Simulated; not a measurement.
The parent structure is MoSe₂ in the 2H-MoS2 type structure (space group P6_3/mmc, No. 194; layered, stacked along the Cartesian z axis).

MoSe2 is taken in the hexagonal space group P6₃/mmc (No. 194), Pearson symbol hP6. Cell: a = b = 3.277 Å, c = 12.731 Å, α = β = 90.00°, γ = 120.00°. Mo on 2c sees 6 Se at 2.526 Å (trigonal prismatic). Se on 4f is surrounded by 3 Mo at 2.526 Å (trigonal pyramidal). (Neighbours: up to the widest gap in distance over summed covalent radii, below 1.35, at either atom; cation-cation and far metal-metal contacts left out.)

Calculations: PBE-D3(BJ), spin-orbit coupling left out, earlier PAW set.

Free-standing slabs (3 atom(s) a layer) normal to the stacking axis with 15 Å of vacuum; in-plane cell relaxed.

One change was made to it. Results:

The excess energy per area of both faces (slab less bulk energy over the cell's area: twice a surface energy) comes out as 0.56 J/m²; the band gap increases by 0.81 eV to 1.55 eV; the hole mass (in plane) amounts to 0.65 mₑ (at K).

Task: Which change produced these results?
(A) 3 layers
(B) 2 layers
(C) 4 layers
(D) 1 layer

Result: D, 1 layer. For comparison, the band gap in the other runs: 2 layers gives 1.10 eV; 4 layers gives 0.85 eV; 3 layers gives 0.92 eV.

Slab and bulk use different k-meshes, which limits the precision of the excess energy. Masses are band curvatures over ±0.01 Å⁻¹ around the edge. Stability against distortions was not tested.
